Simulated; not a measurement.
ZrC, response to strain

The reference is ZrC in the rock salt structure (space group Fm-3m, No. 225; relaxed with 0.1 eV smearing).

```yaml
crystal:
  lattice:
    - [0.00000, 2.35441, 2.35441]
    - [2.35441, 0.00000, 2.35441]
    - [2.35441, 2.35441, 0.00000]
  atoms:
    - { symbol: Zr, position: [0.00000, 0.00000, 0.00000] }
    - { symbol: C, position: [0.50000, 0.50000, 0.50000] }
```

Cartesian axes are those of the cell as printed.

Strains are applied to the cell and any free atomic positions relax.

Calculations: PBE, without spin-orbit coupling.

Notes on the quantities. pressure: mean of the normal stresses, compression positive; energy relative to the base: free energy F.

```json
[
 {"change": "base", "pressure": "0.0 GPa", "energy relative to the base": "0 meV/atom"},
 {"change": "tensor shear ε_xy = +0.57 %", "pressure": "0.0 GPa", "energy relative to the base": "[?]"},
 {"change": "tensor shear ε_xy = +0.29 %", "pressure": "0.0 GPa", "energy relative to the base": "+0.2 meV/atom"},
 {"change": "tensor shear ε_xy = +1.43 %", "pressure": "0.0 GPa", "energy relative to the base": "+5.1 meV/atom"},
 {"change": "tensor shear ε_xy = +1.14 %", "pressure": "0.0 GPa", "energy relative to the base": "+3.2 meV/atom"},
 {"change": "tensor shear ε_xy = +1.71 %", "pressure": "0.1 GPa", "energy relative to the base": "+7.3 meV/atom"},
 {"change": "tensor shear ε_xy = +0.86 %", "pressure": "0.0 GPa", "energy relative to the base": "+1.8 meV/atom"},
 {"change": "tensor shear ε_xy = +2.00 %", "pressure": "0.1 GPa", "energy relative to the base": "+10 meV/atom"}
]
```

Question: Complete the table.

Answer: 
- tensor shear ε_xy = +0.57 %, energy relative to the base: +0.8 meV/atom

No phonon test of stability was made. The final runs are not spin-polarised.
